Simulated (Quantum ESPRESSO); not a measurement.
**What a tighter setting buys: K_POINTS, Mg2Si (Fm-3m, 3 atoms in the cell)**

```yaml
crystal:
  lattice:
    - [-3.24304, 0.00000, 3.24304]
    - [0.00000, 3.24304, 3.24304]
    - [-3.24304, 3.24304, 0.00000]
  atoms:
    - { symbol: Mg, position: [0.25000, 0.25000, 0.25000] }
    - { symbol: Mg, position: [0.75000, 0.75000, 0.75000] }
    - { symbol: Si, position: [0.00000, 0.00000, 0.00000] }
```

Method: PBE, GBRV 1.5 ultrasoft (PBE) pseudopotentials (plane waves; Quantum ESPRESSO).

Base settings: ecutwfc = 40 Ry; ecutrho = 200 Ry; occupations = smearing; smearing = fermi-dirac; degauss = 0.000734986 Ry; potentials = {Mg: mg_pbe_v1.4.uspp.F.UPF, Si: si_pbe_v1.uspp.F.UPF}; K_POINTS = automatic 7 7 7 0 0 0; conv_thr = 1e-09 Ry.

Misses are taken against the tightest run, automatic 21 21 21 0 0 0, which need not be fully converged itself. The energy is the free energy per atom.

The count of work is k-points × plane waves × bands × iterations; it is no time, and leaves out set-up, grids and terms that scale otherwise. Core times come from one kind of shared machine and are given to one figure; runs under 30 s give none.

The starting cell comes from a database of computed structures (which also holds hypothetical and non-ambient phases and stackings), without a prior relaxation at this level. Its lattice was rescaled by a random factor within 2.5 % of one.

```csv
K_POINTS,energy less reference (meV/atom),pressure less reference (GPa),count of work / reference,core time / reference (rough)
automatic 1 1 1 0 0 0,4020.35,8.85,0.0040,–
automatic 2 2 2 0 0 0,672.54,1.13,0.016,–
automatic 3 3 3 0 0 0,170.47,-0.04,0.018,–
automatic 4 4 4 0 0 0,54.32,-0.10,0.032,–
automatic 5 5 5 0 0 0,19.48,-0.07,0.035,–
automatic 6 6 6 0 0 0,7.59,-0.04,0.056,–
automatic 7 7 7 0 0 0,3.15,-0.02,0.070,–
automatic 8 8 8 0 0 0,1.37,-0.01,0.10,–
automatic 10 10 10 0 0 0,0.29,0.00,0.16,–
automatic 12 12 12 0 0 0,0.07,0.00,0.25,0.2
automatic 14 14 14 0 0 0,0.02,0.00,0.36,0.4
automatic 17 17 17 0 0 0,0.00,0.00,0.58,0.6
automatic 21 21 21 0 0 0,0.00,0.00,1.0,1
```

Coarsest setting among those run that, with all tighter ones, holds the energy within 10 meV/atom of the reference: automatic 6 6 6 0 0 0, off by 7.6 meV/atom; it needs 0.056 of the reference's count of work.

Coarsest setting among those run that, with all tighter ones, holds the energy within 2 meV/atom of the reference: automatic 8 8 8 0 0 0, off by 1.4 meV/atom; it needs 0.10 of the reference's count of work.

The step from automatic 4 4 4 0 0 0 to automatic 8 8 8 0 0 0: it takes the miss in the energy from 54 to 1.4 meV/atom, for 3.2 times the count of work.
